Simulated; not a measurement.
Start of a relaxation of (GaAs)4/(InAs)5 zinc blende (111) superlattice on GaAs:

```yaml
crystal:
  lattice:
    - [4.06308, 0.00000, 0.00000]
    - [-2.03154, 3.51873, 0.00000]
    - [0.00000, 0.00000, 32.00564]
  atoms:
    - { symbol: Ga, position: [0.00000, 0.00000, 0.00000] }
    - { symbol: As, position: [0.00000, 0.00000, 0.07772] }
    - { symbol: Ga, position: [0.33333, 0.66667, 0.10362] }
    - { symbol: As, position: [0.33333, 0.66667, 0.18134] }
    - { symbol: Ga, position: [0.66667, 0.33333, 0.20724] }
    - { symbol: As, position: [0.66667, 0.33333, 0.28496] }
    - { symbol: Ga, position: [0.00000, 0.00000, 0.31087] }
    - { symbol: As, position: [0.00000, 0.00000, 0.38858] }
    - { symbol: In, position: [0.33333, 0.66667, 0.41786] }
    - { symbol: As, position: [0.33333, 0.66667, 0.50569] }
    - { symbol: In, position: [0.66667, 0.33333, 0.53496] }
    - { symbol: As, position: [0.66667, 0.33333, 0.62279] }
    - { symbol: In, position: [0.00000, 0.00000, 0.65206] }
    - { symbol: As, position: [0.00000, 0.00000, 0.73989] }
    - { symbol: In, position: [0.33333, 0.66667, 0.76917] }
    - { symbol: As, position: [0.33333, 0.66667, 0.85699] }
    - { symbol: In, position: [0.66667, 0.33333, 0.88627] }
    - { symbol: As, position: [0.66667, 0.33333, 0.97409] }
```

Level of theory: PBE (plane waves to 420 eV, PAW). No spin–orbit coupling. Its k-point mesh 9×9×1, Fermi–Dirac width 0.01 eV.

Held fixed: cell quantities a, b, angles; free forces relaxed under 0.02 eV/Å.

**Question.** What does it relax into, and how much energy is released?

**Answer.** The energy falls by 0.460 eV, and the end has space group P3m1, which the start had and the run cannot lower.

```yaml
crystal:
  lattice:
    - [4.06308, 0.00000, 0.00000]
    - [-2.03154, 3.51873, 0.00000]
    - [0.00000, 0.00000, 31.92726]
  atoms:
    - { symbol: Ga, position: [0.00000, 0.00000, 0.99854] }
    - { symbol: As, position: [0.00000, 0.00000, 0.07648] }
    - { symbol: Ga, position: [0.33333, 0.66667, 0.10247] }
    - { symbol: As, position: [0.33333, 0.66667, 0.18040] }
    - { symbol: Ga, position: [0.66667, 0.33333, 0.20639] }
    - { symbol: As, position: [0.66667, 0.33333, 0.28435] }
    - { symbol: Ga, position: [0.00000, 0.00000, 0.31023] }
    - { symbol: As, position: [0.00000, 0.00000, 0.38772] }
    - { symbol: In, position: [0.33333, 0.66667, 0.42142] }
    - { symbol: As, position: [0.33333, 0.66667, 0.50440] }
    - { symbol: In, position: [0.66667, 0.33333, 0.53832] }
    - { symbol: As, position: [0.66667, 0.33333, 0.62128] }
    - { symbol: In, position: [0.00000, 0.00000, 0.65525] }
    - { symbol: As, position: [0.00000, 0.00000, 0.73819] }
    - { symbol: In, position: [0.33333, 0.66667, 0.77214] }
    - { symbol: As, position: [0.33333, 0.66667, 0.85505] }
    - { symbol: In, position: [0.66667, 0.33333, 0.88900] }
    - { symbol: As, position: [0.66667, 0.33333, 0.97247] }
```
